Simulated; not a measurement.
Start of a relaxation of Sr(Zr,Ge)O3 alloy cell Sr2ZrGeO6 (perovskite start), prepared with a machine-learned potential:

```
CELL_PARAMETERS angstrom
      3.96065     3.94485    -0.01771
     -3.97806     3.96227     0.00166
     -0.01902    -0.01566     8.37576
ATOMIC_POSITIONS crystal
  Sr 0.99543 0.99548 0.99180
  Sr 0.99581 0.00433 0.48968
  Sr 0.49368 0.49905 0.98812
  Sr 0.49089 0.50086 0.49044
  Zr 0.49850 0.99924 0.24684
  Zr 0.49867 0.99993 0.74703
  Ge 0.99582 0.49407 0.22784
  Ge 0.99958 0.50508 0.72755
  O  0.51043 0.03894 0.99972
  O  0.48477 0.96073 0.49962
  O  0.97843 0.44883 0.01229
  O  0.01553 0.55184 0.51207
  O  0.25806 0.71304 0.22643
  O  0.22014 0.75256 0.78273
  O  0.74318 0.28119 0.28227
  O  0.78232 0.24405 0.72576
  O  0.21728 0.24277 0.26942
  O  0.25631 0.28298 0.74037
  O  0.78459 0.75799 0.23944
  O  0.74346 0.71793 0.76808
```

These are PBE (plane waves to 420 eV, PAW) values and carry that method's errors. Scalar-relativistic, without spin–orbit coupling. Its k-point mesh 4×4×3, Fermi–Dirac width 0.01 eV.

Held fixed: nothing of the cell; free forces relaxed under 0.03 eV/Å.

Problem. What does it relax into, and how much energy is released?

Solution. The energy falls by 0.039 eV, and the end has space group P1.

```
CELL_PARAMETERS angstrom
      3.95330     3.94187    -0.00982
     -3.97097     3.95956    -0.00038
     -0.00871    -0.00960     8.28789
ATOMIC_POSITIONS crystal
  Sr 0.99719 0.99199 0.99383
  Sr 0.99634 0.00708 0.49303
  Sr 0.49784 0.49963 0.99136
  Sr 0.49376 0.49922 0.49256
  Zr 0.49834 0.99836 0.24792
  Zr 0.49838 0.00064 0.74796
  Ge 0.99696 0.49344 0.23076
  Ge 0.99894 0.50576 0.73061
  O  0.50629 0.04348 0.99970
  O  0.49030 0.95551 0.49965
  O  0.98576 0.44284 0.00953
  O  0.00896 0.55652 0.50932
  O  0.25058 0.72193 0.22414
  O  0.22940 0.74616 0.78145
  O  0.74714 0.27359 0.28082
  O  0.76968 0.25408 0.72368
  O  0.22503 0.24832 0.27315
  O  0.24676 0.27253 0.73285
  O  0.77422 0.75031 0.23255
  O  0.75100 0.72948 0.77262
```
